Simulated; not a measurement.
Response to strain in MoS2

Consider MoS₂ (space group P6_3/mmc, No. 194; a = 3.1493 Å, c = 12.0895 Å; layered, stacked along the Cartesian z axis). Axes: x lies along a and z along c of the hexagonal cell.

Strains are applied to the cell and any free atomic positions relax.

The values are results of PBE-D3(BJ), PAW, 420 eV (without spin-orbit coupling), not measurements.

Candidates:
(a) tensor shear ε_xz = +0.67 %
(b) tensor shear ε_xz = +1.00 %
(c) tensor shear ε_xz = +1.33 %

Question: Order them by largest internal atomic displacement, lowest first.

Answer: (a) tensor shear ε_xz = +0.67 % (0.019 Å), (b) tensor shear ε_xz = +1.00 % (0.030 Å), (c) tensor shear ε_xz = +1.33 % (0.041 Å)

Stability against distortions was not tested.
